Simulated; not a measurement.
Consider the adsorption energy of H2O on slab B, per molecule. Reaction: cell B + H2O (gas) → cell A. The sign is products less reactants.

Cell A: a slab of Si (diamond, Fd-3m) cut along (110), 67 atoms, rectangular cell of 10.84 × 7.67 Å (83.1 Å²), symmetry P1 within 0.02 Å, 14.7 Å thick under 16 Å of vacuum, in-plane vectors held at the crystal's; planes from bottom to top: H8 | Si8 × 6 | H8 | H | O | H; added, foreign or displaced atoms, above the top plane and below the bottom plane: 15 times H bound to 1 Si at 1.50 Å; H bound to 1 Si at 1.51 Å; H2O with no bond to the solid, its shortest O···Si distance 3.69 Å, with the surface's H atoms nearer; against B it holds H2O more, on a cell with eight atoms a plane; spin state with PBE: run without spin, k-point mesh 2×3×1.
```
CELL_PARAMETERS angstrom
     10.84209     0.00000     0.00000
      0.00000     7.66652     0.00000
      0.00000     0.00000    31.06988
ATOMIC_POSITIONS crystal
  Si 0.37900 0.62823 0.35902
  Si 0.25398 0.37820 0.35911
  Si 0.12841 0.87820 0.29751
  Si 0.00449 0.62817 0.29753
  Si 0.37880 0.12819 0.48219
  Si 0.25396 0.87828 0.48225
  Si 0.12883 0.37821 0.42072
  Si 0.00407 0.12821 0.42069
  Si 0.37765 0.62874 0.60473
  Si 0.25488 0.37740 0.60592
  Si 0.12870 0.87833 0.54385
  Si 0.00414 0.62786 0.54395
  Si 0.37901 0.12817 0.35907
  Si 0.25393 0.87820 0.35908
  Si 0.12847 0.37820 0.29754
  Si 0.00449 0.12823 0.29752
  Si 0.37868 0.62820 0.48210
  Si 0.25402 0.37812 0.48228
  Si 0.12879 0.87816 0.42069
  Si 0.00401 0.62816 0.42072
  Si 0.37926 0.12784 0.60581
  Si 0.25421 0.87905 0.60540
  Si 0.12973 0.37821 0.54410
  Si 0.00399 0.12866 0.54395
  Si 0.87896 0.62818 0.35910
  Si 0.75391 0.37819 0.35908
  Si 0.62846 0.87821 0.29750
  Si 0.50451 0.62820 0.29745
  Si 0.87900 0.12834 0.48229
  Si 0.75426 0.87824 0.48229
  Si 0.62884 0.37819 0.42070
  Si 0.50411 0.12814 0.42067
  Si 0.87829 0.62814 0.60545
  Si 0.75420 0.37822 0.60550
  Si 0.62896 0.87855 0.54385
  Si 0.50437 0.62812 0.54354
  Si 0.87897 0.12821 0.35908
  Si 0.75395 0.87820 0.35908
  Si 0.62845 0.37818 0.29750
  Si 0.50447 0.12819 0.29749
  Si 0.87897 0.62807 0.48233
  Si 0.75406 0.37816 0.48227
  Si 0.62899 0.87822 0.42072
  Si 0.50414 0.62827 0.42062
  Si 0.87826 0.12828 0.60550
  Si 0.75435 0.87818 0.60545
  Si 0.62890 0.37767 0.54387
  Si 0.50338 0.12807 0.54388
  H  0.20991 0.87817 0.25837
  H  0.92297 0.62810 0.25839
  H  0.46142 0.63311 0.64357
  H  0.17260 0.37952 0.64477
  H  0.21000 0.37822 0.25840
  H  0.92298 0.12830 0.25837
  H  0.46162 0.12560 0.64458
  H  0.17307 0.87692 0.64462
  H  0.71002 0.87827 0.25837
  H  0.42309 0.62821 0.25829
  H  0.95957 0.62813 0.64465
  H  0.67274 0.37822 0.64466
  H  0.71001 0.37812 0.25837
  H  0.42300 0.12818 0.25834
  H  0.95972 0.12826 0.64465
  H  0.67288 0.87802 0.64460
  O  0.41887 0.37923 0.70982
  H  0.37908 0.44694 0.73224
  H  0.44620 0.46680 0.68922
```

Cell B: a slab of Si (diamond, Fd-3m) cut along (110), 64 atoms, rectangular cell of 10.84 × 7.67 Å (83.1 Å²), symmetry Pmna within 0.02 Å, 12.0 Å thick under 16 Å of vacuum, in-plane vectors held at the crystal's; planes from bottom to top: H8 | Si8 × 6 | H8; added, foreign or displaced atoms, above the top plane and below the bottom plane: 16 times H bound to 1 Si at 1.50 Å; spin state with PBE: run without spin, k-point mesh 2×3×1.
```
HSi3
1.0
   10.84209     0.00000     0.00000
    0.00000     7.66652     0.00000
    0.00000     0.00000    27.97925
Si H
48 16
Direct
  0.37503   0.62500   0.39741
  0.24997   0.37500   0.39741
  0.12447   0.87500   0.32903
  0.00053   0.62500   0.32903
  0.37489   0.12500   0.53418
  0.25011   0.87500   0.53418
  0.12489   0.37500   0.46582
  0.00011   0.12500   0.46582
  0.37447   0.62500   0.67097
  0.25053   0.37500   0.67097
  0.12503   0.87500   0.60259
  0.99997   0.62500   0.60259
  0.37503   0.12500   0.39741
  0.24997   0.87500   0.39741
  0.12447   0.37500   0.32903
  0.00053   0.12500   0.32903
  0.37489   0.62500   0.53418
  0.25011   0.37500   0.53418
  0.12489   0.87500   0.46582
  0.00011   0.62500   0.46582
  0.37447   0.12500   0.67097
  0.25053   0.87500   0.67097
  0.12503   0.37500   0.60259
  0.99997   0.12500   0.60259
  0.87503   0.62500   0.39741
  0.74997   0.37500   0.39741
  0.62447   0.87500   0.32903
  0.50053   0.62500   0.32903
  0.87489   0.12500   0.53418
  0.75011   0.87500   0.53418
  0.62489   0.37500   0.46582
  0.50011   0.12500   0.46582
  0.87447   0.62500   0.67097
  0.75053   0.37500   0.67097
  0.62503   0.87500   0.60259
  0.49997   0.62500   0.60259
  0.87503   0.12500   0.39741
  0.74997   0.87500   0.39741
  0.62447   0.37500   0.32903
  0.50053   0.12500   0.32903
  0.87489   0.62500   0.53418
  0.75011   0.37500   0.53418
  0.62489   0.87500   0.46582
  0.50011   0.62500   0.46582
  0.87447   0.12500   0.67097
  0.75053   0.87500   0.67097
  0.62503   0.37500   0.60259
  0.49997   0.12500   0.60259
  0.20589   0.87500   0.28554
  0.91911   0.62500   0.28554
  0.45589   0.62500   0.71446
  0.16911   0.37500   0.71446
  0.20589   0.37500   0.28554
  0.91911   0.12500   0.28554
  0.45589   0.12500   0.71446
  0.16911   0.87500   0.71446
  0.70589   0.87500   0.28554
  0.41911   0.62500   0.28554
  0.95589   0.62500   0.71446
  0.66911   0.37500   0.71446
  0.70589   0.37500   0.28554
  0.41911   0.12500   0.28554
  0.95589   0.12500   0.71446
  0.66911   0.87500   0.71446
```

Reference: an isolated H2O molecule (singlet) in a box of 11 × 13 × 13 Å.

All numbers come from an electronic-structure code, plane waves with PAW, its PAW set soft_1, cutoff 420 eV, 500 eV for r2SCAN. The structures are at rest with PBE+D3(BJ), within the held lattices; other levels are single points on them. HSE06 runs on coarser k-point meshes, mended by the PBE difference between the two meshes. Neutral cells; Fermi-Dirac smearing of at most 0.05 eV in the solids, energies taken to zero width. The lattices are those relaxed with PBE+D3(BJ), so at other levels the solids can be strained, which adds to the spread. Larger cells are relaxed from a start prepared with the learned potential CHGNet, on a coarser mesh till forces fall under 0.03 eV/Å, which some starts already meet. A dispersion term (D3(BJ), or D4 for r2SCAN) was computed beside these levels and is taken off wherever the name lacks it. Space groups of crystals are read within 0.01 Å. Nuclei at rest; no vibrational terms. Cells are local rest points, mostly with their start's symmetry. No correction for cell size. The added species isn't bonded to the surface, so the value hangs on the treatment of dispersion. Cell B has symmetry Pmna within 0.02 Å and got no random move, so less symmetric positions, which may lie lower, weren't tried.

**Question.** Estimate the value that r2SCAN+D4 returns for this input.

**Answer.** -0.11 eV, for cell B + H2O (gas) → cell A.

**Question.** How does the value move with the functional?

**Answer.** 
```tsv
Method	value (eV)	less r2SCAN+D4
PBE	-0.05	0.06
PBE+D3(BJ)	-0.14	-0.03
r2SCAN	-0.08	0.03
HSE06	-0.03	0.08
```

The levels shown span 0.11 eV, from PBE+D3(BJ) (-0.14) to HSE06 (-0.03).
